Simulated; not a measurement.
Te, element substitutions

The reference is Te (space group P3_121, No. 152; a = 4.317 Å, c = 5.955 Å; made of chains).

Each row replaces one element on all its sites; cell and atoms are relaxed.

Levels (PAW): PBEsol (420 eV, scalar-relativistic without spin-orbit coupling); r2SCAN (500 eV, spin-orbit coupling left out).

Pressures by level, all at the geometries relaxed with PBEsol:

```
case      PBEsol   r2SCAN
-------  -------  -------
base     0.0 GPa        –
Te → Os  0.0 GPa  3.9 GPa
Te → Sn  0.0 GPa  1.3 GPa
```

Single points use the geometry relaxed with PBEsol. Their cutoffs differ, which shifts pressures a little. No phonon test of stability was made. As relaxed here, Sn is a hypothetical phase, not in the database extracts checked. The final runs are not spin-polarised. Os (to Fm-3m) and Sn (to R-3m) changed shape or symmetry markedly on relaxing and may have left the parent's structure type. No dispersion term is included in the PBEsol runs. This is not the structure that Os has at room temperature and ambient pressure.
